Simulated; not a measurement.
The reference is Sn (space group I4_1/amd, No. 141; a = 5.9470 Å, c = 3.2123 Å).

Structures relaxed with PBE (plane waves to 420 eV, PAW, no spin-orbit coupling).

Base:

Simulated powder pattern, Cu Kα, λ = 1.54184 Å (kinematic, ideal powder, no thermal factors, no anomalous dispersion; the 10 strongest lines at most, above 2 %, up to 2θ = 90°):

```csv
2θ (°),I/Imax (%),hkl
30.05,100,(200)
31.66,87,(101)
43.02,37,(220)
44.21,69,(211)
54.39,18,(301)
61.83,25,(112)
63.39,23,(321)
70.86,16,(420)
71.73,16,(411)
78.28,25,(312)
```

It is then changed as follows: Ir replaces 37.5 % of the Sn, ordered in a cell of 8 atoms (starting symmetry P2) and fully relaxed.

Starting cell:

```
CELL_PARAMETERS angstrom
      0.00000     0.00000    -3.02984
     -5.60921    -5.60921     0.00000
     -5.60921     5.60921     0.00000
ATOMIC_POSITIONS crystal
  Ir 0.75000 0.75000 0.25000
  Ir 0.25000 0.25000 0.25000
  Sn 0.25000 0.75000 0.75000
  Sn 0.75000 0.25000 0.75000
  Sn 0.00000 0.00000 0.00000
  Sn 0.50000 0.50000 0.00000
  Ir 0.50000 0.00000 0.50000
  Sn 0.00000 0.50000 0.50000
```

Problem. Predict the new powder pattern.

Solution. 
Simulated powder pattern, Cu Kα, λ = 1.54184 Å (kinematic, ideal powder, no thermal factors, no anomalous dispersion; the 10 strongest lines at most, above 2 %, up to 2θ = 90°):

| 2θ (°) | d (Å) | I/Imax (%) | hkl |
|---|---|---|---|
| 10.36 | 8.535 | 58 | (001) |
| 30.33 | 2.947 | 33 | (101) |
| 33.29 | 2.691 | 58 | (111) |
| 34.32 | 2.613 | 100 | (022) |
| 41.03 | 2.200 | 58 | (121) |
| 42.36 | 2.134 | 21 | (004) |
| 42.90 | 2.108 | 37 | (103) |
| 45.14 | 2.009 | 31 | (122) |
| 51.80 | 1.765 | 36 | (104) |
| 69.90 | 1.346 | 26 | (222) |

The indices refer to each structure's own conventional cell; one index is shown for lines that coincide. The space group is now Pmm2 (No. 25).

Each cell is one ordered arrangement of few atoms, which overstates ordering effects compared with a random alloy. Whether these cells are dynamically stable was not tested. The final runs are not spin-polarised. Under x(Ir) = 0.375, 8 atoms, P2 the cell changed shape so far that it is another structure.

The program is a quantum-chemistry and plane-wave code.
